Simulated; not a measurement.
Start of a relaxation of (GaP)17/(GaAs)3 wurtzite (0001) superlattice on GaP (GaP and GaAs held in this type, which need not be the stable form):

```xyz
40
Lattice="3.8816 0.0000 0.0000 -1.9408 3.3616 0.0000 0.0000 0.0000 64.6718" Properties=species:S:1:pos:R:3 pbc="T T T"
Ga     0.0000     2.2410     0.0000
P      0.0000     2.2410     2.4048
Ga     1.9408     1.1205     3.1979
P      1.9408     1.1205     5.6026
Ga     0.0000     2.2410     6.3957
P      0.0000     2.2410     8.8005
Ga     1.9408     1.1205     9.5936
P      1.9408     1.1205    11.9984
Ga     0.0000     2.2410    12.7914
P      0.0000     2.2410    15.1962
Ga     1.9408     1.1205    15.9893
P      1.9408     1.1205    18.3941
Ga     0.0000     2.2410    19.1871
P      0.0000     2.2410    21.5919
Ga     1.9408     1.1205    22.3850
P      1.9408     1.1205    24.7898
Ga     0.0000     2.2410    25.5829
P      0.0000     2.2410    27.9876
Ga     1.9408     1.1205    28.7807
P      1.9408     1.1205    31.1855
Ga     0.0000     2.2410    31.9786
P      0.0000     2.2410    34.3834
Ga     1.9408     1.1205    35.1764
P      1.9408     1.1205    37.5812
Ga     0.0000     2.2410    38.3743
P      0.0000     2.2410    40.7791
Ga     1.9408     1.1205    41.5722
P      1.9408     1.1205    43.9769
Ga     0.0000     2.2410    44.7700
P      0.0000     2.2410    47.1748
Ga     1.9408     1.1205    47.9679
P      1.9408     1.1205    50.3727
Ga     0.0000     2.2410    51.1657
P      0.0000     2.2410    53.5705
Ga     1.9408     1.1205    54.3636
As     1.9408     1.1205    56.9475
Ga     0.0000     2.2410    57.7996
As     0.0000     2.2410    60.3836
Ga     1.9408     1.1205    61.2357
As     1.9408     1.1205    63.8196
```

The numbers are results of PBE (plane waves to 420 eV, PAW), not measurements. Scalar-relativistic, without spin–orbit coupling. Its k-point mesh 9×9×1, Fermi–Dirac width 0.01 eV.

Held fixed: cell quantities a, b, angles; free forces relaxed under 0.02 eV/Å.

Task: What does it relax into, and how much energy is released?

Result: The energy falls by 0.116 eV, and the end has space group P3m1, which the start had and the run cannot lower.

```xyz
40
Lattice="3.8816 0.0000 0.0000 -1.9408 3.3616 0.0000 0.0000 0.0000 64.5261" Properties=species:S:1:pos:R:3 pbc="T T T"
Ga     0.0000     2.2410    -0.0444
P      0.0000     2.2410     2.3417
Ga     1.9408     1.1205     3.1462
P      1.9408     1.1205     5.5397
Ga     0.0000     2.2410     6.3445
P      0.0000     2.2410     8.7376
Ga     1.9408     1.1205     9.5423
P      1.9408     1.1205    11.9352
Ga     0.0000     2.2410    12.7400
P      0.0000     2.2410    15.1329
Ga     1.9408     1.1205    15.9378
P      1.9408     1.1205    18.3307
Ga     0.0000     2.2410    19.1356
P      0.0000     2.2410    21.5286
Ga     1.9408     1.1205    22.3336
P      1.9408     1.1205    24.7266
Ga     0.0000     2.2410    25.5315
P      0.0000     2.2410    27.9245
Ga     1.9408     1.1205    28.7295
P      1.9408     1.1205    31.1225
Ga     0.0000     2.2410    31.9273
P      0.0000     2.2410    34.3203
Ga     1.9408     1.1205    35.1251
P      1.9408     1.1205    37.5181
Ga     0.0000     2.2410    38.3228
P      0.0000     2.2410    40.7157
Ga     1.9408     1.1205    41.5204
P      1.9408     1.1205    43.9133
Ga     0.0000     2.2410    44.7180
P      0.0000     2.2410    47.1110
Ga     1.9408     1.1205    47.9158
P      1.9408     1.1205    50.3090
Ga     0.0000     2.2410    51.1139
P      0.0000     2.2410    53.5084
Ga     1.9408     1.1205    54.3083
As     1.9408     1.1205    56.7926
Ga     0.0000     2.2410    57.7032
As     0.0000     2.2410    60.1807
Ga     1.9408     1.1205    61.0911
As     1.9408     1.1205    63.5675
```
